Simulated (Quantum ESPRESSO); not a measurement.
Input and output of a self-consistent single point for BeO (P6_3mc, 8 atoms in the cell) (Quantum ESPRESSO).

Computed with LDA (PZ), GBRV 1.5 ultrasoft (LDA) pseudopotentials (plane waves; Quantum ESPRESSO 7.5).

```
CELL_PARAMETERS angstrom
      2.68227     0.00000     0.00000
     -1.34113     2.32291     0.00000
      0.00000     0.00000     8.78105
ATOMIC_POSITIONS crystal
  Be 0.00000 0.00000 0.00000
  Be 0.00000 0.00000 0.50000
  Be 0.66667 0.33333 0.75018
  Be 0.33333 0.66667 0.25018
  O  0.00000 0.00000 0.81216
  O  0.00000 0.00000 0.31216
  O  0.66667 0.33333 0.56329
  O  0.33333 0.66667 0.06329
```

Reference input (self-consistent single point, DFT, LDA (PZ), plane waves, GBRV 1.5 ultrasoft (LDA) pseudopotentials): ecutwfc = 40 Ry; ecutrho = 200 Ry; occupations = smearing; smearing = cold; degauss = 0.0147 Ry; potentials = {Be: be_lda_v1.4.uspp.F.UPF, O: o_lda_v1.2.uspp.F.UPF}; K_POINTS = automatic 11 11 3 0 0 0; conv_thr = 1e-10 Ry; mixing_beta = 0.3. This run's input differs from it in these lines:

```diff
@@ -14,4 +14,4 @@
    ntyp = 2
-   ecutwfc = 40
-   ecutrho = 200
+   ecutwfc = 24
+   ecutrho = 120
    occupations = 'smearing'
```

Output, abridged:

```
     Self-consistent Calculation

     iteration #  1     ecut=    24.00 Ry     beta= 0.30

     total energy              =    -241.68400734 Ry
     estimated scf accuracy    <       0.89973364 Ry

     iteration #  2     ecut=    24.00 Ry     beta= 0.30

     total energy              =    -241.74892012 Ry
     estimated scf accuracy    <       0.11216911 Ry

     iteration #  3     ecut=    24.00 Ry     beta= 0.30

     total energy              =    -241.75043774 Ry
     estimated scf accuracy    <       0.02673244 Ry

   [... 6 blocks of this kind left out ...]

     iteration # 10     ecut=    24.00 Ry     beta= 0.30

     total energy              =    -241.75134076 Ry
     estimated scf accuracy    <          1.0E-09 Ry

     iteration # 11     ecut=    24.00 Ry     beta= 0.30
     End of self-consistent calculation

     the Fermi energy is     9.9669 ev

!    total energy              =    -241.75134094 Ry
     estimated scf accuracy    <          2.7E-11 Ry
     smearing contrib. (-TS)   =       0.00000000 Ry
     internal energy E=F+TS    =    -241.75134094 Ry

     convergence has been achieved in  11 iterations

     Forces acting on atoms (cartesian axes, Ry/au):

     atom    1 type  1   force =    -0.00000000    0.00000000    0.00601059
     atom    2 type  1   force =     0.00000000    0.00000000    0.00601059
     atom    3 type  1   force =     0.00000000    0.00000000   -0.00158697
     atom    4 type  1   force =     0.00000000   -0.00000000   -0.00158697
     atom    5 type  2   force =     0.00000000   -0.00000000    0.00398192
   [... lines left out ...]

     Total force =     0.015821     Total SCF correction =     0.000005

          total   stress  (Ry/bohr**3)                   (kbar)     P=    -1003.21
  -0.00678411  -0.00000000   0.00000000         -997.98       -0.00        0.00
  -0.00000000  -0.00678411   0.00000000           -0.00     -997.98        0.00
   0.00000000   0.00000000  -0.00689084            0.00        0.00    -1013.68

   JOB DONE.
```

The run converged in 11 iterations. Against the reference run the free energy goes up by 828 meV/atom, the pressure goes from -5.76 to -100.3 GPa, the largest force goes from 0.224 to 0.216 eV/Å and the gap on the mesh goes from 7.627 to 7.496 eV.

The starting cell was generated: these elements placed on a structure prototype, without a prior relaxation; it need not be a known phase or ordering of this composition. Its lattice was rescaled by a random factor within 2.5 % of one. At the lowered cutoff the pressure carries the error of an incomplete plane-wave basis.
